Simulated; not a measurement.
For L1₀ (CuAu-type) FePd, PBEsol (plane waves, PAW) gives:

```
Item                                    Result
------------------------------  --------------
equilibrium lattice constant a         2.666 Å
lattice parameter c                    3.713 Å
bulk modulus                           196 GPa
cohesive energy                   5.09 eV/atom
enthalpy of formation           -0.033 eV/atom
magnetic moment                        2.92 μB
```

### Question
What does r²SCAN-D4 (PAW) give for the same quantities?

### Answer

- lattice constant a: 2.699 Å (grows by 1.2 %)
- lattice parameter c: 3.731 Å (goes up by 0.5 %)
- bulk modulus: 180 GPa (drops by 8.2 %)
- cohesive energy: 4.64 eV/atom (shrinks by 0.45 eV/atom)
- formation enthalpy: -0.118 eV/atom (moves by -0.085 eV/atom)
- magnetic moment: 3.25 μB (rises by 0.33 μB)

Changes are worked out from the printed values.

Unless a cell is named, each level is at its own relaxed cell (PBEsol 13.19, r²SCAN-D4 13.59 Å³/atom).

Spin-polarised runs: PBEsol (parallel moments), r²SCAN-D4 (parallel moments).

The program's density-functional and Hartree–Fock values are scalar-relativistic unless marked +SOC, with PAW data made under PBE.
